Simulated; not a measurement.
Base system: BaTe in the rock salt structure (space group Fm-3m, No. 225; a = 6.941 Å).

Now apply this change: a hydrostatic pressure of 5 GPa.

Levels (PAW): PBEsol (420 eV, no SOC); PBEsol+SOC (420 eV, spin-orbit coupling included).

The geometry is relaxed with PBEsol.

| Item | Result |
|---|---|
| PBEsol lowest conduction level above the VBM at special points | X 1.16 eV; U 2.40 eV; K 2.40 eV; Γ 2.84 eV |
| PBEsol electron mass | 1.3 mₑ along k, 0.22 mₑ across (at X) |
| PBEsol valence-band top at Γ | 0.00, 0.00, 0.00 eV |

Question: Predict the lowest conduction level above the VBM at special points, electron mass and valence-band top at Γ from PBEsol+SOC.

Answer: The lowest conduction level above the VBM at special points goes from X 1.16 eV; U 2.40 eV; K 2.40 eV; Γ 2.84 eV to X 0.87 eV; U 2.11 eV; K 2.11 eV; Γ 2.53 eV; the electron mass goes from 1.3 mₑ along k, 0.22 mₑ across (at X) to 1.3 mₑ along k, 0.21 mₑ across (at X); the valence-band top at Γ (three highest Kramers pairs, from the VBM) becomes 0.00, 0.00, -0.91 eV (PBEsol: 0.00, 0.00, 0.00 eV). The threefold valence maximum splits by Δso ≈ 0.91 eV.

Single points use the geometry relaxed with PBEsol. Differences between runs with and without spin-orbit coupling are approximate. Spin-orbit coupling, missing from the scalar runs, can matter with Te. The levels and masses belong to the bands next to the band gap. Load acts through the strain it causes; cell and atoms are relaxed under it. Effective masses come from finite differences of ±0.01 Å⁻¹. Along k means along the line from Γ to the band edge. Whether these cells are dynamically stable was not tested. Competing high-pressure phases were not computed.
